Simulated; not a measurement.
# SiC (Imm2): band-edge transport data

Here is the system, zinc-blende SiC distorted by the load:

```
CELL_PARAMETERS angstrom
     -0.03103     2.14339     2.20250
      2.14339    -0.03103     2.20250
      2.11236     2.11236     0.00000
ATOMIC_POSITIONS crystal
  Si 0.99844 0.99844 0.00156
  C  0.25156 0.25156 0.24844
```

The numbers are results of r2SCAN with spin-orbit coupling, rigid bands (plane waves, PAW), not measurements. Condition of this run: uniaxial stress along [110] of 15 GPa (compression positive) (the target of the relaxation). How the cell was made: cell and atoms relaxed with PBEsol, then loaded as said.

| Quantity | Value |
|---|---|
| band gap | 1.37 eV |
| electron conductivity mass (300 K, dilute) | 0.34 (x), 0.34 (y), 0.24 (z) mₑ |
| hole conductivity mass (300 K, dilute) | 0.48 (x), 0.48 (y), 0.70 (z) mₑ |
| effective density of states N_c (300 K) | 9.2e18 cm⁻³ |
| effective density of states N_v (300 K) | 3.5e19 cm⁻³ |
| density-of-states mass, electrons | 0.51 mₑ |
| density-of-states mass, holes | 1.25 mₑ |
| Seebeck coefficient, n-type 1e19 cm⁻³, 300 K | -215 μV/K |
| best n-type power factor at 300 K for τ = 10 fs (best axis; densities from 1e16 to 1e21 cm⁻³ tried, whether or not they can be reached) | 6.3 μW/(cm·K²) at 3e19 cm⁻³ |
| Seebeck coefficient, p-type 1e19 cm⁻³, 300 K | 325 μV/K |

Rigid bands; masses and Seebeck coefficients take one relaxation time τ for all states and one kind of carrier; polarons and phonon drag are left out. The masses are taken along the cubic axes x, y and z, which aren't the principal axes in the xy plane: holes are far lighter along [110], the stress axis, than along [1-10]. Geometry: cell and atoms relaxed with PBEsol.
